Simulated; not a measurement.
**A computed series for Pb2Au: element substitutions**

Consider Pb$_{2}$Au (space group I4/mcm, No. 140; a = 7.324 Å, c = 5.675 Å).

Each row replaces one element on all its sites; cell and atoms are relaxed.

Computed with PBEsol (PAW, spin-orbit coupling left out).

| change | shortest interatomic distance | space group |
|---|---|---|
| base | 2.837 Å | I4/mcm (No. 140) |
| Au → H | 2.829 Å | I4/mcm (No. 140) |
| Pb → Si | 2.508 Å | P4/mmm (No. 123) |
| Pb → Ge | 2.644 Å | I4/mcm (No. 140) |

The shortest distance is between different pairs of atoms: Au–Au in Pb2Au, Pb–H in Pb2H, Si–Si in AuSi2 and Ge–Ge in AuGe2. The rows therefore don't follow one bond.

No phonon test of stability was made. As relaxed here, Pb2H, AuSi2 and AuGe2 are hypothetical phases, not in the database extracts checked. The final runs are not spin-polarised. An odd electron count without spin: AuSi2. AuSi2 left the parent's structure type on relaxing (I4/mcm to P4/mmm), so its distance belongs to another structure. Pb2H and AuGe2 kept the space group, but their cells changed shape markedly, and AuGe2 may have left the structure type too.
